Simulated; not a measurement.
Unnamed-code run on CdF₂ (I4mm, 3 atoms in the cell): self-consistent single point.

Level of theory: PBEsol, default PAW files made with PBE (plane waves; the unnamed code).

```
CELL_PARAMETERS angstrom
      0.00000     2.68691     2.68691
      2.68691     0.00000     2.68691
      2.68691     2.68691     0.00000
ATOMIC_POSITIONS crystal
  Cd 0.00930 0.00930 0.99070
  F  0.25000 0.25000 0.25000
  F  0.75000 0.75000 0.75000
```

Reference input (self-consistent single point, DFT, PBEsol, plane waves, default PAW files made with PBE): basis.ecutwfc = 420 eV; kpoints.mp_grid.grid = 8 8 8; hamiltonian.xc = pbesol; hamiltonian.pseudopotentials = {kind: paw} (the program's default PAW files); scf.occupations.method = fermi_dirac; scf.occupations.width = 0.02 eV. This run's input differs from it in these lines:

Unnamed-code input:
```diff
@@ -13,3 +13,3 @@
   mp_grid:
-    grid: [8, 8, 8]
+    grid: [6, 6, 6]
 hamiltonian:
```

Output (repeated stretches shortened):

```
SCF iter   1: F=—  HF=-9785.876717 eV  |F-HF|=—  |Δ(HF+E_count)|=         —  Δρ=1.67e-2  dr2=6.98e-2  ethr=1.77e-3  ⟨swp⟩=5.4  Hψ=2659  notcnv=0
all-band conjugate gradients solve this SCF's bands
preconditioner: auto → none
SCF iter   2: F=—  HF=-9785.861152 eV  |F-HF|=—  |Δ(HF+E_count)|=   1.56e-2  Δρ=8.15e-3  dr2=1.46e-2  ethr=2.05e-4  ⟨swp⟩=2.0  Hψ=1380  notcnv=0
   [... lines left out ...]
SCF iter   5: F=—  HF=-9785.856809 eV  |F-HF|=—  |Δ(HF+E_count)|=   4.22e-5  Δρ=1.42e-5  dr2=2.78e-8  ethr=6.29e-8  ⟨swp⟩=2.6  Hψ=1070  notcnv=0
SCF iter   6: F=-9785.856809 eV  HF=-9785.856809 eV  |F-HF|=5.32e-9  |Δ(HF+E_count)|=   8.62e-8  Δρ=3.53e-6  dr2=1.44e-9  ethr=8.17e-11  ⟨swp⟩=2.0  Hψ=2141  notcnv=0
the search or the solves at the SCF's close seem to have found levels that the self-consistency loop had missed (the run counts 1) …
SCF 1 converged in 6 iterations: F = -9785.856809 eV  dr2 = 1.44e-9
Free energy (F): -9785.856809 eV
Internal energy: -9785.856809 eV  (E = F + TS)
E sigma→0 (E₀):  -9785.856809 eV
Fermi energy:    7.928879 eV
--- Forces (eV/Å), atoms counted from 1 ---
  atom   1  Cd    -0.00000000     0.00000000    -0.24974721
  atom   2  F      0.00000000     0.00000000     0.12483936
  atom   3  F     -0.00000000    -0.00000000     0.12483936
--- Stress (GPa, compression-positive) ---
        0.788598       0.000000       0.000000
        0.000000       0.788598       0.000000
        0.000000       0.000000       0.687616
  P = ⅓ Tr σ = 0.7549 GPa (7.549 kbar)
  The stress holds the Pulay correction. Without it, at fixed plane waves, as pw.x and ABINIT print it: P = 0.0398 GPa
```

The run converged in 6 iterations. Against the reference run the free energy is nearly the same (within 1 meV/atom), the pressure moves little (0.76 to 0.75 GPa), the largest force stays at 0.250 eV/Å and the gap on the mesh goes from 2.961 to 2.981 eV.

The starting cell has typed, rounded lattice constants, without a prior relaxation at this level. Its lattice was rescaled by up to half a per cent. One atom was moved a little off its site on purpose. The unnamed code's pressure includes its estimate of the finite-basis (Pulay) stress. Without the estimate this run gives 0.04 GPa.
